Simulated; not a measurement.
**MnSi: non-magnetic**

The reference is MnSi (space group P2_13, No. 198; a = 4.4704 Å; ferromagnetic).

Modification: the non-magnetic state is imposed and the cell is relaxed again.

Calculations: Kohn–Sham DFT with the PBEsol functional, run with PAW and 420 eV plane waves, spin-orbit coupling left out. Γ-centred 11×11×11 mesh, Fermi–Dirac width 0.05 eV.

| quantity | base | changed | shift |
|---|---|---|---|
| volume per atom | 11.17 Å³ | 11.05 Å³ | -0.12 Å³ |
| lattice parameter a | 447.0 pm | 445.4 pm | -1.6 pm |
| shortest interatomic distance | 225.9 pm | 225.3 pm | -0.6 pm |
| energy relative to the base (σ→0) (to 0.01 eV only: unlike meshes or grids) | 0.00 eV/atom | +0.02 eV/atom | +0.02 eV/atom |
| band gap | zero | zero | – |

Other magnetic orders, which the real material may have, were not ruled out. Stability against distortions was not tested. Spin-polarised in the final run: base; the other runs are not.
